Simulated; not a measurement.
```
CELL_PARAMETERS angstrom
      4.03578     0.07400     0.00000
     -0.11967     6.50904     0.00000
      0.00000     0.00000    17.16065
ATOMIC_POSITIONS crystal
  Sb 0.25000 0.52182 0.44193
  Sb 0.25000 0.97818 0.44193
  Sb 0.75000 0.02182 0.55807
  Sb 0.75000 0.47818 0.55807
```

No spin polarisation.

Computed with an electronic-structure code, PBE-D3(BJ), PAW, cutoff 420 eV, scalar-relativistic without spin-orbit coupling. Settings: 12×7×1 k-points, 0.05 eV Fermi–Dirac smearing. The cell is a slab with vacuum along z.

Task: What band gap does the calculation give?

Result: 0.81 eV.

Task: What is the computed gap character?

Result: Indirect, Γ → k = (1/3, 0, 0) in the run's primitive reciprocal basis.

Task: Estimate the valence-band top at Γ (three highest levels, from the VBM).

Result: 0.00, -0.05, -1.30 eV.

Spin-orbit coupling, missing from the scalar runs, can matter with Sb. Whether these cells are dynamically stable was not tested. The cell was made from Sb in the A7 type structure (space group R-3m, No. 166) by this change: a free-standing slab of 2 layers (4 atoms, 2 a layer) is cut normal to the stacking axis, with 15 Å of vacuum and the in-plane cell relaxed.
